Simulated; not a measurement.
Start from BAs in the zinc blende structure (space group F-43m, No. 216; a = 4.783 Å).

The values are results of r2SCAN/PAW, scalar-relativistic without spin-orbit coupling, earlier PAW set, not measurements.

Base values:

- Pressure = 0.00 GPa
- Hole mass (three bands degenerate at Γ, along [100]) = 0.21, 0.22, 0.22 mₑ (at Γ)
- Band gap = 1.38 eV
- Smallest direct gap = 3.44 eV

The change: every lattice vector is shortened by 0.71 %, atoms relaxed at fixed cell.

Q: What does the calculation give for the pressure after the change?

A: The pressure goes from zero to 3.15 GPa.

Q: What does the calculation give for the band gap after the change?

A: The band gap drops by 0.02 eV, from 1.38 eV to 1.36 eV.

Q: Predict the new smallest direct gap.

A: The smallest direct gap rises by 0.02 eV (3.44 eV → 3.46 eV).

The cells carry an imposed strain or load. Masses are band curvatures over ±0.01 Å⁻¹ around the edge. Whether these cells are dynamically stable was not tested.
